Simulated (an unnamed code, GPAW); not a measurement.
**Code comparison for MgCo2O4 (P-3m1, 7 atoms in the cell)**

Self-consistent single point, at a second geometry (lattice scaled by 0.98). First geometry:

```xyz
7
Lattice="3.0159 0.0000 0.0000 -1.5079 2.6118 0.0000 0.0000 0.0000 9.8809" Properties=species:S:1:pos:R:3 pbc="T T T"
Mg     0.0000     0.0000     4.9405
Co     0.0000     0.0000     2.2960
Co     0.0000     0.0000     7.5849
O      0.0000     1.7412     6.1717
O      1.5080     0.8706     3.7092
O      0.0000     1.7412     1.4993
O      1.5080     0.8706     8.3816
```
Moments meant for the start (each program seeds them in its own way; μB, in the order of the atoms Mg Co Co O O O O): 0.0 3.0 3.0 0.0 0.0 0.0 0.0.

Shared settings, as the unnamed code writes them: kpoints.mp_grid.grid = 8 8 2; scf.occupations.method = gaussian; scf.occupations.width = 0.136 eV. Potentials and cutoffs stand in the table.

```csv
code,model,ΔF from the first geometry (meV/atom),largest force (eV/Å),cutoff
unnamed code,"PBEsol, PAW files made with PBE",-76.4,1.429,420 eV
GPAW,"PBEsol, GPAW PAW datasets PBEsol (made by gpaw-setup)",-71.4,1.532,900 eV
```

Size of the force on each atom (eV/Å): Sizes of forces hide their directions.

| code | Mg1 | Co2 | Co3 | O4 | O5 | O6 | O7 |
|---|---|---|---|---|---|---|---|
| unnamed code | 0.000 | 1.429 | 1.429 | 0.956 | 0.956 | 0.426 | 0.426 |
| GPAW | 0.000 | 1.532 | 1.532 | 0.957 | 0.957 | 0.569 | 0.569 |

In both programs the starting moments vanished, at both geometries: all runs ended non-magnetic, which need not be the lowest state. The energy changes and forces here belong to that non-magnetic state.

The spread over the programs that give each value: ΔF from the first geometry within 5.0 meV/atom; largest force within 0.103 eV/Å.

The starting cell comes from a database of computed structures (which also holds hypothetical and non-ambient phases and stackings), without a prior relaxation at this level. For this run, on top of that: lattice scaled by 0.98.

Left out of this page: Elk (not drawn, or without a comparable value).

Keys are those of the unnamed code.
